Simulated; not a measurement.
Consider NaF in the rock salt structure (space group Fm-3m, No. 225; a = 4.701 Å). Axes: x, y, z lie along the cube axes.

Calculations: PBE (PAW; 420 eV plane waves; no SOC).

Strains are applied to the cell and any free atomic positions relax; under biaxial strain the out-of-plane vector relaxes too.

One change was made to it. Results:

The pressure (mean of the normal stresses, compression positive) goes from zero to 1.34 GPa; the energy grows by 3.3 meV/atom; the band gap grows by 0.11 eV, from 6.09 eV to 6.20 eV.

**Question.** Name the change that was made.
A. biaxial strain −0.42 %, plane normal [111], relaxed out of plane
B. biaxial strain +2.50 %, plane normal [111], relaxed out of plane
C. biaxial strain −2.08 %, plane normal [111], relaxed out of plane
D. biaxial strain +1.25 %, plane normal [111], relaxed out of plane
E. biaxial strain −2.50 %, plane normal [111], relaxed out of plane

**Answer.** C, biaxial strain −2.08 %, plane normal [111], relaxed out of plane. For comparison, the pressure in the other runs: biaxial strain +1.25 %, plane normal [111], relaxed out of plane gives -0.72 GPa; biaxial strain −2.50 %, plane normal [111], relaxed out of plane gives 1.63 GPa; biaxial strain +2.50 %, plane normal [111], relaxed out of plane gives -1.37 GPa; biaxial strain −0.42 %, plane normal [111], relaxed out of plane gives 0.26 GPa.

No phonon test of stability was made.
